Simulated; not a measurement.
Start from GaSe in the beta-GaS type structure (space group P6_3/mmc, No. 194; a = 3.754 Å, c = 16.118 Å; layered, stacked along the Cartesian z axis). Axes: x lies along a and z along c of the hexagonal cell.

One thing is altered: tensile biaxial strain of 4.43 % in the plane normal to [001], as in epitaxy on a mismatched substrate; the out-of-plane cell vector and the atoms relax.

Levels (PAW): r2SCAN+rVV10 (500 eV, no spin-orbit coupling); HSE06 (420 eV, no SOC).

The geometry is relaxed with r2SCAN+rVV10.

| Quantity | Result |
|---|---|
| r2SCAN+rVV10 lowest conduction level above the VBM at special points | Γ 0.46 eV; A 1.07 eV; M 1.12 eV |

**Question.** What does HSE06 give at this geometry for the lowest conduction level above the VBM at special points?

**Answer.** The lowest conduction level above the VBM at special points becomes Γ 0.84 eV; A 1.44 eV; M 1.59 eV (r2SCAN+rVV10: Γ 0.46 eV; A 1.07 eV; M 1.12 eV).

Single points use the geometry relaxed with r2SCAN+rVV10. The levels and masses belong to the bands next to the band gap. Whether these cells are dynamically stable was not tested.
